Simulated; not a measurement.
A computed series for Mg2Ge: response to strain

Base system: Mg₂Ge in the anti-fluorite structure (space group Fm-3m, No. 225).

```cif
data_GeMg2
_chemical_formula_sum 'Ge1 Mg2'
_space_group_name_H-M_alt 'P 1'
_space_group_IT_number 1
_cell_length_a 4.50001
_cell_length_b 4.50001
_cell_length_c 4.50001
_cell_angle_alpha 60.000
_cell_angle_beta 60.000
_cell_angle_gamma 60.000
loop_
_space_group_symop_operation_xyz
  'x, y, z'
loop_
_atom_site_label
_atom_site_type_symbol
_atom_site_fract_x
_atom_site_fract_y
_atom_site_fract_z
_atom_site_occupancy
Ge1 Ge 0.00000 0.00000 0.00000 1
Mg1 Mg 0.25000 0.25000 0.25000 1
Mg2 Mg 0.75000 0.75000 0.75000 1
```

Strains are applied to the cell and any free atomic positions relax.

Method: DFT with PBEsol, PAW potentials and a 420 eV plane-wave cutoff, no SOC, earlier PAW set.

Notes on the quantities. energy relative to the base: free energy F.

```json
[
 {"isotropic strain (%)": "-5.76", "energy relative to the base (meV/atom)": "126.3"},
 {"isotropic strain (%)": "-3.12", "energy relative to the base (meV/atom)": "34.0"},
 {"isotropic strain (%)": "-1.25", "energy relative to the base (meV/atom)": "5.1"},
 {"isotropic strain (%)": "-0.76", "energy relative to the base (meV/atom)": "?"},
 {"isotropic strain (%)": "0", "energy relative to the base (meV/atom)": "0.0"}
]
```

Question: Fit ΔE = Aε² + Bε³ (ε in %) to the rows shown and predict the withheld row.

Answer: Least squares on the printed values gives A = 3.12 and B = -0.12 meV/atom (largest residual 0.0 meV/atom); this predicts 1.9 meV/atom, and the run gives 1.9 meV/atom, in agreement.

Stability against distortions was not tested. All final runs are without spin polarisation.
